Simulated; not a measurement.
Amorphous zirconia (Zr30O60), 90 atoms at 5.17 g/cm³, one PBE-relaxed geometry, zone centre. Methods: PBE, scalar-relativistic without spin-orbit coupling; r2SCAN, scalar-relativistic without spin-orbit coupling; HSE06, scalar-relativistic without spin-orbit coupling. Plane waves to 420 eV (r2SCAN 500 eV); exact exchange is cut at the cell's faces. At PBE the levels at the filled edge of the gap are localised (band-tail or defect states). All rungs ran without spin polarisation.

The cell was made by melting and quenching with the CHGNet potential and then relaxed with DFT. O atoms were pushed apart under 1.9 Å during the dynamics, to hinder bonds among them. The hot cell started wider than the set density and was brought back towards it in steps. It is the lowest in DFT energy of 4 quenches. It is a model cell: composition and starting density were chosen by hand, and all elements were melted together. No dispersion term was used. A short ab initio anneal came between quench and relaxation. Its density started from a set value of 5.17 and ended at 5.17 g/cm³. The quench (nominally 120 K/ps over its main leg) was far faster than any real one, so the model tends to hold more defects than a real film. Values belong to this one cell and scatter from quench to quench. The volume was held where the preparation left it and the shape relaxed, at a PBE pressure of -3.9 GPa (tension). Stress components on the final sampling reach 3.9 GPa.

The relaxation ran on the zone centre alone. At PBE the level gap is 3.59 eV on a 2×2×2 Γ-centred mesh, and the spacing at the zone centre alone 3.64 eV.

Task: What zone-centre spacing does r2SCAN give, roughly?

Result: 4.11 eV (+0.47 eV against PBE).

Task: What zone-centre spacing does HSE06 give, roughly?

Result: 5.20 eV (+1.57 eV against PBE).

The highest filled and the lowest empty state spread over these numbers of atoms (participation numbers): PBE: 9.9 and 40.0; r2SCAN: 9.1 and 38.2; HSE06: 10.1 and 40.1.
